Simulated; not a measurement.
A computed series for K2Se: pressure series

The reference is K₂Se in the anti-fluorite structure (space group Fm-3m, No. 225).

```
K2Se
1.0
    0.00000     3.80484     3.80484
    3.80484     0.00000     3.80484
    3.80484     3.80484     0.00000
K Se
2 1
Cartesian
  1.90242   1.90242   1.90242
  5.70725   5.70725   5.70725
  0.00000   0.00000   0.00000
```

Cell and atoms are relaxed at each pressure.

Computed with an electronic-structure code, PBEsol, PAW, cutoff 420 eV, spin-orbit coupling left out.

```csv
variant,volume per atom,gap character,band gap,smallest direct gap
base,36.72 Å³,"indirect, X → Γ",2.11 eV,2.27 eV
pressure −2 GPa,43.29 Å³,"indirect, U → Γ",1.77 eV,1.83 eV
pressure −1 GPa,39.27 Å³,"indirect, X → Γ",1.97 eV,2.08 eV
pressure 0.3 GPa,36.13 Å³,"indirect, X → Γ",2.14 eV,2.32 eV
pressure 0.7 GPa,35.40 Å³,"indirect, X → Γ",2.19 eV,2.38 eV
pressure 1.5 GPa,34.12 Å³,"indirect, X → Γ",2.26 eV,2.50 eV
pressure 3 GPa,32.28 Å³,"indirect, X → Γ",2.38 eV,2.68 eV
pressure 5 GPa,30.41 Å³,"indirect, X → Γ",2.50 eV,2.89 eV
pressure 7.5 GPa,28.66 Å³,"indirect, X → Γ",2.63 eV,3.11 eV
pressure 10 GPa,27.29 Å³,"indirect, X → Γ",2.73 eV,3.12 eV
```

Load acts through the strain it causes; cell and atoms are relaxed under it. No phonon test of stability was made. No other phases were tried under pressure.
